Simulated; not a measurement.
The starting structures come from a database of crystals and need not be the phases stable at ambient conditions.

 Where the default PAW files enter, the runs use the earlier of the program's two default sets.

## Evanescent states of MoPbO4 (I4_1/a, not sure to be the ambient phase, 12 atoms a cell, 15.1 Å³ an atom, -2 GPa at this level) along the normal of (001)

Level of theory: r2SCAN (plane waves, PAW).

No gap correction and no spin-orbit coupling; mid-gap values are interpolated between computed energies.

Energies count from the valence-band top; κ is the least over a 6×6 mesh across the current.

```json
[
 {"E (eV)": "0.07", "κ (1/Å)": "0.205", "where": "off Γ"},
 {"E (eV)": "0.23", "κ (1/Å)": "0.312", "where": "off Γ"},
 {"E (eV)": "0.38", "κ (1/Å)": "0.340", "where": "off Γ"},
 {"E (eV)": "0.53", "κ (1/Å)": "0.363", "where": "off Γ"},
 {"E (eV)": "0.68", "κ (1/Å)": "0.379", "where": "Γ"},
 {"E (eV)": "0.82", "κ (1/Å)": "0.385", "where": "Γ"},
 {"E (eV)": "0.97", "κ (1/Å)": "0.389", "where": "Γ"},
 {"E (eV)": "1.12", "κ (1/Å)": "0.393", "where": "Γ"},
 {"E (eV)": "1.27", "κ (1/Å)": "0.395", "where": "Γ"},
 {"E (eV)": "1.43", "κ (1/Å)": "0.396", "where": "Γ"},
 {"E (eV)": "1.57", "κ (1/Å)": "0.395", "where": "Γ"},
 {"E (eV)": "1.73", "κ (1/Å)": "0.394", "where": "Γ"},
 {"E (eV)": "1.88", "κ (1/Å)": "0.392", "where": "Γ"},
 {"E (eV)": "2.02", "κ (1/Å)": "0.388", "where": "Γ"},
 {"E (eV)": "2.17", "κ (1/Å)": "0.383", "where": "Γ"},
 {"E (eV)": "2.33", "κ (1/Å)": "0.377", "where": "Γ"},
 {"E (eV)": "2.48", "κ (1/Å)": "0.370", "where": "Γ"},
 {"E (eV)": "2.62", "κ (1/Å)": "0.354", "where": "Γ"},
 {"E (eV)": "2.77", "κ (1/Å)": "0.335", "where": "Γ"},
 {"E (eV)": "2.92", "κ (1/Å)": "0.311", "where": "Γ"}
]
```

How thick must the barrier be to attenuate the transmission by 10^8 when the electrodes' Fermi level lies at 0.82 eV, and what attenuation does that film give at 2.77 eV?

d = 8 ln 10 / (2 × 0.385) = 23.9 Å. At 2.77 eV it gives 8 × 0.335/0.385 = 7.0 decades.
